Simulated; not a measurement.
**A computed series for MoS2: pressure series**

Take MoS$_{2}$ in the 3R-MoS2 type structure (space group R3m, No. 160; a = 3.1156 Å, c = 17.3564 Å (hexagonal axes); layered, stacked along the Cartesian z axis) as the base.

Cell and atoms are relaxed at each pressure.

Levels (PAW): PBEsol-D3(BJ) (420 eV, no spin-orbit coupling); r2SCAN (500 eV, no spin-orbit coupling).

Band gaps by level, all at the geometries relaxed with PBEsol-D3(BJ):

```json
[
 {"case": "base", "PBEsol-D3(BJ)": "0.50 eV", "r2SCAN": "0.65 eV"},
 {"case": "pressure −1 GPa", "PBEsol-D3(BJ)": "0.58 eV", "r2SCAN": "0.73 eV"},
 {"case": "pressure 3 GPa", "PBEsol-D3(BJ)": "0.33 eV", "r2SCAN": "___"},
 {"case": "pressure 7 GPa", "PBEsol-D3(BJ)": "0.15 eV", "r2SCAN": "___"},
 {"case": "pressure 15 GPa", "PBEsol-D3(BJ)": "zero", "r2SCAN": "zero"},
 {"case": "pressure 30 GPa", "PBEsol-D3(BJ)": "zero", "r2SCAN": "zero"},
 {"case": "pressure 75 GPa", "PBEsol-D3(BJ)": "zero", "r2SCAN": "zero"},
 {"case": "pressure 100 GPa", "PBEsol-D3(BJ)": "zero", "r2SCAN": "zero"}
]
```

Question: Some entries are withheld; estimate them.

Answer: 
- pressure 3 GPa, r2SCAN: 0.47 eV
- pressure 7 GPa, r2SCAN: 0.28 eV

Single points use the geometry relaxed with PBEsol-D3(BJ). The mesh was chosen for an insulator and is coarse for the gapless case. Load acts through the strain it causes; cell and atoms are relaxed under it. No phonon test of stability was made. Competing high-pressure phases were not computed. All final runs are without spin polarisation. A zero or small gap of MoS2 under pressure 7 GPa, MoS2 under pressure 15 GPa and MoS2 under pressure 30 GPa can be the functional's error rather than a property of the material.
